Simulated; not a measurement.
# A C vacancy (surface) in a cell of 75 Å² of the (0001) surface of 4H silicon carbide (H on every top atom; a constructed slab, H on every bottom atom too)

Calculation: PBE (plane waves to 420 eV, PAW).

Set-up: 89 atoms, 10.8 Å thick at the start with caps and adatoms (thin: gaps and levels are the slab's own); mesh 3x3x1; 0.01 eV smearing; dipole correction on; 9 atoms held, the rest relaxed; held to the start's symmetry, so lower structures may exist; spin-polarised from one start with parallel moments (other orders not tried), ending with about 2.0 μB a cell; orders that need a larger cell were not tried, no spin-orbit, no U. The slab shows no gap on its mesh: a level at the Fermi energy is half filled. A distortion that breaks the held symmetry could split such levels and lower the formation energy.

| Item | Value |
|---|---|
| formation energy against graphite | 4.80 eV |
| change of the step from the bottom to the top vacuum level, against the clean slab | -0.041 eV |
| energy released by relaxation | 0.15 eV |
| largest move of a host atom | 0.06 Å |
| cost | very roughly 22 core-minutes |
